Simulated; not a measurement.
A structure of tetragonal HfO2 with Ba and one O vacancy, 48 sites off equilibrium:

```
CELL_PARAMETERS angstrom
      7.20873     7.20873     0.00000
     -7.20873     7.20873     0.00000
      0.00000     0.00000     5.26406
ATOMIC_POSITIONS crystal
  Ba 0.21786 0.46786 0.47540
  Hf 0.47438 0.72438 0.47421
  Hf 0.24767 0.99849 0.52187
  Hf 0.50338 0.22913 0.47686
  Hf 0.74849 0.49767 0.52187
  Hf 0.97913 0.75338 0.47686
  Hf 0.73242 0.98242 0.50458
  Hf 0.98336 0.23336 0.47674
  Hf 0.98946 0.51832 0.98283
  Hf 0.24652 0.73956 0.96337
  Hf 0.98718 0.99761 0.02476
  Hf 0.26832 0.23946 0.98283
  Hf 0.48956 0.49653 0.96337
  Hf 0.72722 0.73364 0.01629
  Hf 0.48364 0.97722 0.01629
  Hf 0.74761 0.23718 0.02476
  O  0.37293 0.62293 0.21270
  O  0.08639 0.91794 0.35908
  O  0.36325 0.11496 0.27661
  O  0.66794 0.33639 0.35908
  O  0.86496 0.61325 0.27661
  O  0.60568 0.85568 0.31171
  O  0.85882 0.10882 0.29780
  O  0.16312 0.41312 0.98147
  O  0.36592 0.61591 0.74812
  O  0.14948 0.92410 0.85511
  O  0.38893 0.10491 0.77721
  O  0.67410 0.39947 0.85511
  O  0.85491 0.63893 0.77721
  O  0.63047 0.88047 0.81803
  O  0.90111 0.15111 0.80173
  O  0.10104 0.66292 0.19492
  O  0.34879 0.86939 0.22096
  O  0.10663 0.15664 0.16656
  O  0.41292 0.35104 0.19492
  O  0.61939 0.59879 0.22096
  O  0.85431 0.86281 0.19675
  O  0.61281 0.10431 0.19675
  O  0.90664 0.35663 0.16656
  O  0.10433 0.66312 0.71620
  O  0.37527 0.86060 0.70570
  O  0.16371 0.18876 0.63923
  O  0.41312 0.35433 0.71620
  O  0.61060 0.62527 0.70570
  O  0.88440 0.89807 0.70107
  O  0.64807 0.13440 0.70107
  O  0.93876 0.41371 0.63923
```

These are PBE (plane waves to 420 eV, PAW) values and carry that method's errors. No spin–orbit coupling. Its k-point mesh 2×2×4, Fermi–Dirac width 0.01 eV.

Question: What forces act on the atoms (eV/Å, in the order given), and what is the pressure?

Answer: 
```json
[
 {"atom": "Ba1", "Fx": "0.000", "Fy": "0.377", "Fz": "0.127"},
 {"atom": "Hf2", "Fx": "0.000", "Fy": "0.012", "Fz": "-0.020"},
 {"atom": "Hf3", "Fx": "-0.007", "Fy": "-0.050", "Fz": "-0.217"},
 {"atom": "Hf4", "Fx": "0.046", "Fy": "-0.018", "Fz": "0.049"},
 {"atom": "Hf5", "Fx": "0.007", "Fy": "-0.050", "Fz": "-0.217"},
 {"atom": "Hf6", "Fx": "-0.046", "Fy": "-0.018", "Fz": "0.049"},
 {"atom": "Hf7", "Fx": "0.000", "Fy": "0.051", "Fz": "0.245"},
 {"atom": "Hf8", "Fx": "0.000", "Fy": "0.138", "Fz": "0.100"},
 {"atom": "Hf9", "Fx": "0.102", "Fy": "-0.214", "Fz": "0.028"},
 {"atom": "Hf10", "Fx": "-0.175", "Fy": "0.085", "Fz": "0.097"},
 {"atom": "Hf11", "Fx": "-0.032", "Fy": "0.152", "Fz": "-0.238"},
 {"atom": "Hf12", "Fx": "-0.102", "Fy": "-0.214", "Fz": "0.028"},
 {"atom": "Hf13", "Fx": "0.175", "Fy": "0.085", "Fz": "0.097"},
 {"atom": "Hf14", "Fx": "0.016", "Fy": "0.158", "Fz": "-0.133"},
 {"atom": "Hf15", "Fx": "-0.016", "Fy": "0.158", "Fz": "-0.133"},
 {"atom": "Hf16", "Fx": "0.032", "Fy": "0.152", "Fz": "-0.238"},
 {"atom": "O17", "Fx": "0.000", "Fy": "-0.320", "Fz": "0.030"},
 {"atom": "O18", "Fx": "0.098", "Fy": "-0.103", "Fz": "-0.037"},
 {"atom": "O19", "Fx": "0.095", "Fy": "0.065", "Fz": "0.002"},
 {"atom": "O20", "Fx": "-0.098", "Fy": "-0.103", "Fz": "-0.037"},
 {"atom": "O21", "Fx": "-0.095", "Fy": "0.065", "Fz": "0.002"},
 {"atom": "O22", "Fx": "0.000", "Fy": "-0.029", "Fz": "-0.051"},
 {"atom": "O23", "Fx": "0.000", "Fy": "-0.089", "Fz": "-0.018"},
 {"atom": "O24", "Fx": "0.000", "Fy": "0.038", "Fz": "-0.024"},
 {"atom": "O25", "Fx": "0.000", "Fy": "-0.203", "Fz": "-0.309"},
 {"atom": "O26", "Fx": "0.061", "Fy": "-0.034", "Fz": "0.023"},
 {"atom": "O27", "Fx": "-0.018", "Fy": "0.062", "Fz": "-0.002"},
 {"atom": "O28", "Fx": "-0.061", "Fy": "-0.034", "Fz": "0.023"},
 {"atom": "O29", "Fx": "0.018", "Fy": "0.062", "Fz": "-0.002"},
 {"atom": "O30", "Fx": "0.000", "Fy": "-0.084", "Fz": "0.109"},
 {"atom": "O31", "Fx": "0.000", "Fy": "-0.055", "Fz": "0.075"},
 {"atom": "O32", "Fx": "0.096", "Fy": "-0.013", "Fz": "0.064"},
 {"atom": "O33", "Fx": "0.062", "Fy": "-0.082", "Fz": "0.093"},
 {"atom": "O34", "Fx": "-0.107", "Fy": "0.164", "Fz": "0.004"},
 {"atom": "O35", "Fx": "-0.096", "Fy": "-0.013", "Fz": "0.064"},
 {"atom": "O36", "Fx": "-0.062", "Fy": "-0.082", "Fz": "0.093"},
 {"atom": "O37", "Fx": "-0.093", "Fy": "0.008", "Fz": "0.080"},
 {"atom": "O38", "Fx": "0.093", "Fy": "0.008", "Fz": "0.080"},
 {"atom": "O39", "Fx": "0.107", "Fy": "0.164", "Fz": "0.004"},
 {"atom": "O40", "Fx": "0.310", "Fy": "-0.032", "Fz": "-0.068"},
 {"atom": "O41", "Fx": "0.055", "Fy": "-0.015", "Fz": "0.027"},
 {"atom": "O42", "Fx": "-0.080", "Fy": "0.031", "Fz": "0.089"},
 {"atom": "O43", "Fx": "-0.310", "Fy": "-0.032", "Fz": "-0.068"},
 {"atom": "O44", "Fx": "-0.055", "Fy": "-0.015", "Fz": "0.027"},
 {"atom": "O45", "Fx": "0.079", "Fy": "-0.082", "Fz": "0.009"},
 {"atom": "O46", "Fx": "-0.079", "Fy": "-0.082", "Fz": "0.009"},
 {"atom": "O47", "Fx": "0.080", "Fy": "0.031", "Fz": "0.089"}
]
```

Pressure: 3.53 GPa.
